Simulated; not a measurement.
```
CELL_PARAMETERS angstrom
     -4.17981     4.14499     4.15401
      4.16561    -4.14499     4.13982
      4.17981     4.14499    -4.15401
ATOMIC_POSITIONS crystal
  Al 0.00545 0.24898 0.74785
  Al 0.99764 0.49985 0.50221
  Al 0.98994 0.74868 0.24482
  Ti 0.26119 0.00425 0.74305
  Al 0.99966 0.99547 0.99581
  Ti 0.26193 0.24491 0.50247
  Ti 0.24885 0.50570 0.25685
  Al 0.50386 0.74868 0.75874
  Al 0.24886 0.75145 0.99754
  Ti 0.49750 0.00894 0.51144
  Al 0.50113 0.24898 0.24353
  Ti 0.73842 0.48065 0.74223
  Al 0.49959 0.50932 0.00973
  Al 0.75391 0.75145 0.50260
  Al 0.75024 0.00104 0.25079
  Ti 0.74245 0.24491 0.98298
  N  0.50490 0.75011 0.24521
  N  0.50064 0.99437 0.00539
  N  0.49965 0.26821 0.76856
  N  0.75043 0.50629 0.25651
  N  0.50596 0.50690 0.49875
  N  0.75008 0.75584 0.00576
  N  0.75770 0.99178 0.74978
  N  0.99511 0.24483 0.24972
  N  0.75687 0.24951 0.49264
  N  0.00815 0.50690 0.00094
  N  0.99982 0.74956 0.74973
  N  0.24200 0.99178 0.23408
  N  0.98897 0.99437 0.49373
  N  0.24924 0.25067 0.00143
  N  0.24978 0.50629 0.75586
  N  0.24003 0.73930 0.49927
```

Method: PBE (plane waves to 420 eV, PAW). Scalar-relativistic, without spin–orbit coupling; the runs are not spin-polarised. Its k-point mesh 4×4×4, Fermi–Dirac width 0.05 eV.

### Question
Give the composition and order of this alloy cell, and its volume and bond lengths.

### Answer
A 32-atom cell of (Al,Ti)N started in the rock salt structure, site fractions Al 0.625, Ti 0.375, short-range order -0.11 in the first shell of the mixed sites (0 is random, a negative value favours unlike neighbours), space group Cm at the end.
The volume per atom is 8.97 Å³. The Al–N bonds is 2.058 Å on average, from 1.966 to 2.131 (60) and the N–Ti bonds is 2.115 Å on average, from 1.988 to 2.223 (36). Every atom keeps the six unlike neighbours of rock salt, so the relaxed cell is a distorted rock salt structure.
